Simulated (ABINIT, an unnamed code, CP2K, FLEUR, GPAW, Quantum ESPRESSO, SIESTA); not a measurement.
## One structure in several programs: HgI (I4/mmm, 4 atoms in the cell)

Self-consistent single point.

```xyz
4
Lattice="-2.5352 2.5352 5.8858 2.5352 -2.5352 5.8858 2.5352 2.5352 -5.8858" Properties=species:S:1:pos:R:3 pbc="T T T"
Hg     0.0000     0.0000    10.4584
Hg     0.0000     0.0000     1.3132
I      0.0000     0.0000     7.7036
I      0.0000     0.0000     4.0681
```

All programs got the same cell, k-point mesh and kind of occupations (in the unnamed code's words: kpoints.mp_grid.grid = 5 5 5; scf.occupations.method = fermi_dirac; scf.occupations.width = 0.02 eV); potentials, basis and cutoffs are each program's usual ones.

```csv
code,model,pressure (GPa),largest force (eV/Å),gap on the mesh (eV),k-points,cutoff
unnamed code,"LDA (PW92), default PAW files made with PBE",-2.78,0.166,1.793,18,420 eV
SIESTA,"LDA PW92, numerical atomic orbitals DZP, PseudoDojo LDA standard norm-conserving potentials (rewritten from UPF to PSML)",-7.36,0.389,2.070,63,grid 300 Ry
GPAW,"LDA (Perdew-Wang 92), GPAW PAW datasets LDA (gpaw-data 1.0.1)",-2.52,0.105,1.844,18,550 eV
ABINIT,"LDA (PW92), PAW (JTH v2.0 LDA PAW)",-2.65,0.102,1.766,18,42 Ry
CP2K,"LDA (Pade form), GPW, DZVP-MOLOPT-SR-GTH basis, GTH-PADE potentials (GTH_POTENTIALS)",-2.09,0.010,1.759,63,grid 500 Ry
Quantum ESPRESSO,"LDA (PZ), GBRV 1.5 ultrasoft (LDA) pseudopotentials",-2.75,0.155,1.786,18,40 Ry
FLEUR,"LDA (Perdew-Zunger), all-electron FLAPW (FLEUR), scalar-relativistic valence",–,0.151,1.794,18,Kmax 4.4 1/bohr
```

Size of the force on each atom (eV/Å):

```
code                Hg1    Hg2     I3     I4
----------------  -----  -----  -----  -----
unnamed           0.042  0.042  0.166  0.166
SIESTA            0.389  0.389  0.004  0.004
GPAW              0.020  0.020  0.105  0.105
ABINIT            0.032  0.032  0.102  0.102
CP2K              0.010  0.010  0.002  0.002
Quantum ESPRESSO  0.038  0.038  0.155  0.155
FLEUR             0.039  0.039  0.151  0.151
```

A dash marks a value that a program does not give, or that is left out as unsure.

Gaps are read on the mesh. Another mesh or the band path gives a smaller gap, so these values are not converged in the mesh.

The spread over the programs that give each value: pressure within 5.27 GPa; largest force within 0.379 eV/Å; gap on the mesh within 0.311 eV.

The starting cell comes from a database of computed structures (which also holds hypothetical and non-ambient phases and stackings), without a prior relaxation at this level. On the unnamed code's run: Spin-orbit coupling is off. Another mesh or the band path of this cell gives a smaller gap, so this value is not converged in the mesh.

Problem. Why do the programs differ, and what cannot be compared?

Solution. Differences of this kind can come from the potentials, where these differ, and from what each basis and cutoff leave unconverged. The valence holds different numbers of electrons (unnamed code 74, SIESTA 54, GPAW 50, ABINIT 38, CP2K 38, Quantum ESPRESSO 38, FLEUR 70). The zero of total energies and Fermi levels follows the potentials and each program's conventions, so they are not compared here. SIESTA and CP2K use small atom-centred bases, whose incompleteness enters pressures, forces and empty levels differently from a plane-wave cutoff. FLEUR treats all electrons, but the usual bases taken here (sphere radii, linearisation, local orbitals, empty states) were not tested for convergence, so the values are no reference for the others. The unnamed code's pressure is given at a fixed set of plane waves, as the other plane-wave codes print theirs. The pressure of SIESTA (cutoff grid 300 Ry) stands apart; its basis, cutoff or potentials may be behind it, which these runs do not show. The same LDA comes in different parametrisations, which differ slightly. The programs reduce the same mesh by symmetry to different extents, which changes the work and not the result.

Keys are those of the unnamed code.
